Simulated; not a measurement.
Base system: WSi2 (space group I4/mmm, No. 139; a = 3.229 Å, c = 7.867 Å). Axes: x, y, z lie along a, b, c of the conventional cell.

One thing is altered: strain tensor (xx, yy, zz, yz, xz, xy) = (+0.11, +2.66, +0.73, +0.29, −0.86, +0.74) %; the atoms relax in the strained cell.

Levels (PAW): PBE (420 eV, no SOC); r2SCAN (500 eV, no spin-orbit coupling).

The geometry is relaxed with PBE.

- PBE pressure: -6.7 GPa

With r2SCAN at the same geometry, the pressure decreases by 4.33 GPa to -11.1 GPa.

Single points use the geometry relaxed with PBE. Their cutoffs differ, which shifts pressures a little. Whether these cells are dynamically stable was not tested. All final runs are without spin polarisation.
